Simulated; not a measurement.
## Variants of one calculation on LiMg3 (Pmm2, 4 atoms in the cell)

```
CELL_PARAMETERS angstrom
      3.22280     0.00000     0.00000
      0.00000     5.13419     0.00000
      0.00000     0.00000     5.50007
ATOMIC_POSITIONS crystal
  Li 0.50000 0.00000 0.16779
  Mg 0.00000 0.00000 0.66836
  Mg 0.00000 0.50000 0.32960
  Mg 0.50000 0.50000 0.83424
```

Base run A: PBEsol, default PAW files made with PBE, self-consistent single point.

Its settings: basis.ecutwfc = 30.9 Ry; kpoints.mp_grid.grid = 10 7 6; hamiltonian.xc = pbesol; hamiltonian.pseudopotentials = {kind: paw} (the program's default PAW files); scf.occupations.method = methfessel_paxton; scf.occupations.width = 0.0037 Ry.

The starting cell comes from a database of computed structures (which also holds hypothetical and non-ambient phases and stackings), without a prior relaxation at this level. Its lattice was rescaled by a random factor within 2.5 % of one. The program's pressure includes its estimate of the finite-basis (Pulay) stress.

ΔF is the free energy per atom less that of run A. 

Run A gave: pressure (GPa) -1.46; largest force (eV/Å) 0.037; k-points 96; valence electrons 33.

Runs:
- B: crystal.symmetry.detect: default → false
- C: kpoints.mp_grid.grid: 10 7 6 → 11 7 7; kpoints.mp_grid.shift: default → 0.5 0.5 0.5
- D: 3 x 1 x 1 supercell, mesh divided and rounded up; kpoints.mp_grid.grid: 10 7 6 → 4 7 6
- E: kpoints.mp_grid.grid: 10 7 6 → 11 7 7; scf.occupations.width: 0.0037 Ry → 0.022 Ry
- F: scf.mixing.preconditioner: default (the program chose Resta) → ldos
- G: scf.mixing.algorithm: default (the program chose MSR1) → broyden; scf.mixing.beta: default → 0.3

Task: What does run C change against A?

Result: The free energy drops by 1.2 meV/atom, the pressure stays near -1.49 GPa while the xx stress (positive for compression) goes from -1.57 to -2.24 GPa and the largest force goes from 0.037 to 0.025 eV/Å. Only the k-point sampling differs, so these shifts are mesh errors: at this narrow smearing the meshes aren't converged for single stress components.

Task: What does run E change against A?

Result: The free energy goes up by 3.5 meV/atom, the pressure stays near -1.47 GPa while the xx stress (positive for compression) goes from -1.57 to -1.19 GPa and the largest force hardly changes (0.037 to 0.040 eV/Å). Mesh and smearing change together here, and the mesh alone can shift the energy by as much (run D, the same crystal with another effective mesh: 3.2 meV/atom), so the rise can't be put down to the smearing.

```json
[
 {"run": "A", "ΔF (meV/atom)": "0.00", "pressure (GPa)": "-1.46", "largest force (eV/Å)": "0.037", "k-points": "96", "valence electrons": "33"},
 {"run": "B", "ΔF (meV/atom)": "0.00", "pressure (GPa)": "-1.46", "largest force (eV/Å)": "0.037", "k-points": "212", "valence electrons": "33"},
 {"run": "C", "ΔF (meV/atom)": "-1.25", "pressure (GPa)": "-1.49", "largest force (eV/Å)": "0.025", "k-points": "96", "valence electrons": "33"},
 {"run": "D", "ΔF (meV/atom)": "3.2", "pressure (GPa)": "-1.47", "largest force (eV/Å)": "0.047", "k-points": "48", "valence electrons": "99"},
 {"run": "E", "ΔF (meV/atom)": "3.5", "pressure (GPa)": "-1.47", "largest force (eV/Å)": "0.040", "k-points": "96", "valence electrons": "33"},
 {"run": "F", "ΔF (meV/atom)": "0.00", "pressure (GPa)": "-1.46", "largest force (eV/Å)": "0.037", "k-points": "96", "valence electrons": "33"},
 {"run": "G", "ΔF (meV/atom)": "0.00", "pressure (GPa)": "-1.46", "largest force (eV/Å)": "0.037", "k-points": "96", "valence electrons": "33"}
]
```

Keys are those of the program.
